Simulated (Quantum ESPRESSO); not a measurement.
Convergence test for MnHg (Pm-3m, 2 atoms in the cell)

```xyz
2
Lattice="3.3538 0.0000 0.0000 0.0000 3.3538 0.0000 0.0000 0.0000 3.3538" Properties=species:S:1:pos:R:3 pbc="T T T"
Mn     1.6769     1.6769     1.6769
Hg     0.0000     0.0000     0.0000
```
Moments meant for the start (each program seeds them in its own way; μB, in the order of the atoms Mn Hg): 4.0 0.0.

Computed with PBEsol, GBRV 1.5 ultrasoft (PBESOL) pseudopotentials (plane waves; Quantum ESPRESSO 7.5).

The starting cell comes from a database of computed structures (which also holds hypothetical and non-ambient phases and stackings), without a prior relaxation at this level. Its lattice was rescaled by a random factor within 2.5 % of one. With one magnetic atom in the cell only a parallel order is possible. In the base run, with a pressure of about -7 GPa the cell is away from its equilibrium volume at this level.

Held fixed: ecutwfc = 50 Ry; ecutrho = 400 Ry; occupations = smearing; smearing = gaussian; degauss = 0.0073499 Ry; nspin = 2; potentials = {Mn: mn_pbesol_v1.5.uspp.F.UPF, Hg: hg_pbesol_v1.uspp.F.UPF}; conv_thr = 1e-10 Ry; mixing_beta = 0.2.

The net moment changes with the setting too, most in the first runs, and the steps in energy include that change.

One setting was refined from run 1 to run 13; energies are per atom, relative to the last run.

```json
[
 {"run": "1", "ΔF (meV/atom)": "-743.7", "pressure (GPa)": "-19.80", "size of the net moment (μB/atom)": "1.50", "k-points": "1", "plane waves": "1503"},
 {"run": "2", "ΔF (meV/atom)": "-61.8", "pressure (GPa)": "-10.64", "size of the net moment (μB/atom)": "2.12", "k-points": "4", "plane waves": "1568"},
 {"run": "3", "ΔF (meV/atom)": "81.6", "pressure (GPa)": "-9.00", "size of the net moment (μB/atom)": "1.72", "k-points": "4", "plane waves": "1526"},
 {"run": "4", "ΔF (meV/atom)": "6.2", "pressure (GPa)": "-8.95", "size of the net moment (μB/atom)": "1.86", "k-points": "10", "plane waves": "1568"},
 {"run": "5", "ΔF (meV/atom)": "-6.0", "pressure (GPa)": "-6.42", "size of the net moment (μB/atom)": "2.03", "k-points": "10", "plane waves": "1532"},
 {"run": "6", "ΔF (meV/atom)": "5.6", "pressure (GPa)": "-6.74", "size of the net moment (μB/atom)": "2.03", "k-points": "20", "plane waves": "1568"},
 {"run": "7", "ΔF (meV/atom)": "-6.0", "pressure (GPa)": "-7.47", "size of the net moment (μB/atom)": "1.97", "k-points": "20", "plane waves": "1532"},
 {"run": "8", "ΔF (meV/atom)": "0.86", "pressure (GPa)": "-6.80", "size of the net moment (μB/atom)": "2.00", "k-points": "35", "plane waves": "1568"},
 {"run": "9", "ΔF (meV/atom)": "3.2", "pressure (GPa)": "-6.56", "size of the net moment (μB/atom)": "2.01", "k-points": "35", "plane waves": "1531"},
 {"run": "10", "ΔF (meV/atom)": "-0.57", "pressure (GPa)": "-6.67", "size of the net moment (μB/atom)": "2.02", "k-points": "56", "plane waves": "1531"},
 {"run": "11", "ΔF (meV/atom)": "-0.02", "pressure (GPa)": "-6.94", "size of the net moment (μB/atom)": "2.00", "k-points": "84", "plane waves": "1536"},
 {"run": "12", "ΔF (meV/atom)": "0.35", "pressure (GPa)": "-6.80", "size of the net moment (μB/atom)": "2.00", "k-points": "120", "plane waves": "1536"},
 {"run": "13", "ΔF (meV/atom)": "0.00", "pressure (GPa)": "-6.82", "size of the net moment (μB/atom)": "2.00", "k-points": "220", "plane waves": "1534"}
]
```

### Question
The k-points column counts the points left after reduction by symmetry. Which series of K_POINTS meshes fits these counts?

### Answer
One answer among several that fit: K_POINTS, over automatic 1 1 1 0 0 0, automatic 2 2 2 0 0 0, automatic 3 3 3 0 0 0, automatic 4 4 4 0 0 0, automatic 5 5 5 0 0 0, automatic 6 6 6 0 0 0, automatic 7 7 7 0 0 0, automatic 8 8 8 0 0 0, automatic 9 9 9 0 0 0, automatic 11 11 11 0 0 0, automatic 13 13 13 0 0 0, automatic 15 15 15 0 0 0, automatic 19 19 19 0 0 0.
